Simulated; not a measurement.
A 65-atom cell of Na interstitial in graphite, charge 0, off equilibrium (a step of a relaxation). Calculation: PBE-D3(BJ), PAW (plane waves to 420 eV). 3×3×4 Γ-centred k-points, no spin polarisation. The relaxation began from host sites, with small random moves. Other starts of this defect can end lower.

```
65
Lattice="9.860 0.000 0.000 -4.930 8.539 0.000 0.000 0.000 6.750" Properties=species:S:1:pos:R:3 pbc="T T T"
C     -0.002    -0.005     1.930
C     -0.002    -0.009     4.894
C     -0.004     1.425     2.010
C      1.241     0.708     4.885
C     -1.249     2.139     1.903
C     -1.242     2.141     4.887
C     -1.238     3.563     1.829
C      0.001     2.859     4.877
C     -2.471     4.268     1.778
C     -2.470     4.271     4.959
C     -2.465     5.688     1.764
C     -1.238     4.979     4.953
C     -3.699     6.398     1.783
C     -3.701     6.400     4.956
C     -3.701     7.816     1.845
C     -2.466     7.113     4.957
C      2.462     0.003     1.800
C      2.469    -0.006     4.932
C      2.464     1.423     1.816
C      3.695     0.711     4.949
C      1.229     2.136     1.919
C      1.241     2.145     4.864
C      1.237     3.561     1.814
C      2.472     2.850     4.890
C     -0.002     4.271     1.822
C     -0.003     4.273     4.927
C     -0.005     5.695     1.753
C      1.231     4.981     4.943
C     -1.235     6.401     1.754
C     -1.236     6.404     4.969
C     -1.238     7.826     1.759
C     -0.004     7.114     4.971
C      4.927    -0.004     1.757
C      4.921    -0.003     4.971
C      4.926     1.420     1.761
C      6.153     0.709     4.957
C      3.695     2.132     1.769
C      3.699     2.132     4.949
C      3.694     3.554     1.763
C      4.928     2.847     4.975
C      2.467     4.270     1.770
C      2.463     4.272     4.940
C      2.462     5.691     1.759
C      3.695     4.982     4.973
C      1.230     6.399     1.756
C      1.230     6.402     4.968
C      1.229     7.822     1.761
C      2.462     7.110     4.953
C      7.391    -0.009     1.804
C      7.382    -0.005     4.929
C      7.384     1.418     1.827
C      8.613     0.702     4.893
C      6.155     2.133     1.779
C      6.157     2.136     4.961
C      6.159     3.554     1.768
C      7.389     2.851     4.939
C      4.926     4.266     1.752
C      4.924     4.268     4.979
C      4.926     5.688     1.770
C      6.158     4.976     4.973
C      3.695     6.401     1.779
C      3.692     6.402     4.956
C      3.687     7.817     1.834
C      4.928     7.108     4.942
Na     0.019     1.383     6.591
```

Which atoms (counted from 1) feel the largest forces, and how much energy is released by the end of this relaxation?


```csv
atom,Fx,Fy,Fz,size (eV/Å)
Na65,-0.02,0.24,2.31,2.32
C2,-0.03,-0.38,-0.68,0.78
C4,0.13,-0.11,-0.65,0.68
C52,-0.13,0.17,-0.60,0.64
C63,0.41,0.30,0.08,0.52
C22,0.22,-0.12,-0.45,0.52
```
Relaxation lowers the energy by 0.30 eV.
